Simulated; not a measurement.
Smallest direct gap on the k points sampled of tetragonal perovskite PbTiO3 at several levels of theory

No measured gap is used here.

| level (code) | value (eV) | cell (Å³/atom) |
|---|---|---|
| LDA+SOC | 2.06 | 12.66 |
| RPBE | 2.19 | 12.66 |
| PBE-D3(BJ) | 2.60 | 13.07 |
| PBEsol-D3(BJ) | 1.87 | 12.07 |
| rVV10 | 2.78 | 13.64 |
| r²SCAN-D4 | 2.93 | 12.94 |
| dielectric-dependent PBE hybrid | 3.26 | 12.66 |
| HSE06+SOC | 3.39 | 12.66 |
| PBE0+SOC | 4.11 | 12.66 |

At these levels the smallest gap is indirect and lower: LDA+SOC 1.64, RPBE 1.77, PBE-D3(BJ) 1.83, PBEsol-D3(BJ) 1.60, rVV10 1.89, r²SCAN-D4 2.11, dielectric-dependent PBE hybrid 2.78, HSE06+SOC 2.89, PBE0+SOC 3.61 eV. Computed values are for a static lattice. Levels without +SOC have no spin–orbit coupling; where heavier elements are present it shifts gaps, mostly down, and can invert bands.  Values are at the measured cell (atoms relaxed with PBEsol); PBE-D3(BJ) at the level's own equilibrium cell; PBEsol-D3(BJ) at the level's own equilibrium cell; rVV10 at the level's own equilibrium cell; r²SCAN-D4 at the level's own equilibrium cell. These relaxed cells differ in shape as well as volume: the c axis is 4.37 Å with PBE-D3(BJ), 4.02 Å with PBEsol-D3(BJ), 4.53 Å with rVV10 and 4.35 Å with r²SCAN-D4, against 4.15 Å in the measured cell, so their gaps differ from the other rows' by structure as well as by functional. Cutoffs and k meshes differ between the levels. The program's density-functional and Hartree–Fock values are scalar-relativistic unless marked +SOC, with PAW data made under PBE.

The program is an electronic-structure code.
